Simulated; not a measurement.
# How far PBE and PBEsol part for SrTe, uniaxial stress, 3 GPa compression along z

Consider SrTe in the rock salt structure (space group Fm-3m, No. 225; a = 6.7190 Å). Axes: x, y, z lie along the cube axes.

(Cell as relaxed with PBE.)

Levels (PAW): PBE (420 eV, scalar-relativistic without spin-orbit coupling); PBEsol (420 eV, no spin-orbit coupling).

Each level relaxes its own structure.

```csv
base,PBE,PBEsol
volume per atom,37.92 Å³,36.05 Å³
lattice parameter a,6.719 Å,6.607 Å
band gap,1.78 eV,1.57 eV
```

Perturbation: uniaxial stress, 3 GPa compression along z, with the cell and atoms free to relax against it.

```tsv
quantity	PBE	PBEsol
energy relative to the base (free energy F)	+11 meV/atom	[?]
strain response (xx, yy, zz)	(+0.44, +0.44, −3.35) %	[?]
smallest direct gap	2.40 eV	[?]
```

What does PBEsol give?


- energy relative to the base (free energy F), PBEsol: +9.4 meV/atom
- strain response (xx, yy, zz), PBEsol: (+0.33, +0.33, −2.95) %
- smallest direct gap, PBEsol: 2.24 eV

PBE's energy relative to the base lies 1.7 meV/atom above PBEsol's; PBE's smallest direct gap lies 0.16 eV above PBEsol's. Neither level is exact; PBEsol is the comparison here, not a measurement.

Spin-orbit coupling, missing from the scalar runs, can matter with Te. Stability under load was not tested beyond the relaxation.
